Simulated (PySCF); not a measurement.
PySCF 2.14.0, HF/def2-svp, df: Ta(O)(F)(Me)2 ([CH3][Ta]([CH3])(=[O])[F]), 11 atoms. The geometry is a generated start, not checked to be a minimum at this level.

```
Item                                                 Value
-------------------------  -------------------------------
task                                                energy
method                                                  hf
basis                                             def2-svp
two-electron scheme                        density fitting
mol.max_memory                                     3000 MB
mf.max_cycle                                           100
mf.init_guess                              minao (default)
mf.DIIS                                    CDIIS (default)
mf.diis_space                                  8 (default)
mf.conv_tol                                1e-09 (default)
effective core potentials  those of the basis set, past Kr
basis functions                                        118
```

```xyz
11

Ta     0.9871    -0.0536     0.0766
O      1.7605     0.8643    -1.1297
F      1.7910    -1.0762     1.4440
C     -0.3821    -1.4262    -1.1390
H     -1.2830    -0.9248    -1.4985
H     -0.6913    -2.2685    -0.5140
H      0.1285    -1.8327    -2.0131
C     -0.4020     1.4797     1.0579
H      0.1747     2.2955     1.4987
H     -0.9777     1.0091     1.8594
H     -1.1057     1.9335     0.3578
```

Charge 0 and multiplicity 1 are set for this test and not shown to be the ground state.

One run each on 2 threads, 1 BLAS thread. Values of level_shift (Hartree) tried: 0 (default), 0.1, 0.3, 1.

Problem. Predict the course of the Fock builds along this series.

Solution. Fewest Fock builds, within one of each other: 0 (default) with 14, 0.1 with 15. The count rises to 27 at 1. All converge to one solution.

| level_shift (Hartree) | Fock builds | end |
|---|---|---|
| 0 (default) | 14 | same solution |
| 0.1 | 15 | same solution |
| 0.3 | 17 | same solution |
| 1 | 27 | same solution |
